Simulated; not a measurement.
**A computed series for Mg2Ge: response to strain**

The parent structure is Mg2Ge in the anti-fluorite structure (space group Fm-3m, No. 225; a = 6.286 Å). Axes: x, y, z lie along the cube axes.

Strains are applied to the cell and any free atomic positions relax.

Level of theory: LDA, spin-orbit coupling left out.

Candidates:
(a) uniaxial strain ε_zz = −1.00 %
(b) uniaxial strain ε_zz = +2.00 %
(c) uniaxial strain ε_zz = −1.50 %
(d) uniaxial strain ε_zz = −3.00 %
(e) uniaxial strain ε_zz = −2.50 %

Notes on the quantities. energy relative to the base: free energy F.

Order them by energy relative to the base, lowest first.

(a) uniaxial strain ε_zz = −1.00 % (+0.8 meV/atom), (c) uniaxial strain ε_zz = −1.50 % (+1.8 meV/atom), (b) uniaxial strain ε_zz = +2.00 % (+3.0 meV/atom), (e) uniaxial strain ε_zz = −2.50 % (+5.0 meV/atom), (d) uniaxial strain ε_zz = −3.00 % (+7.2 meV/atom)

No phonon test of stability was made. The final runs are not spin-polarised.
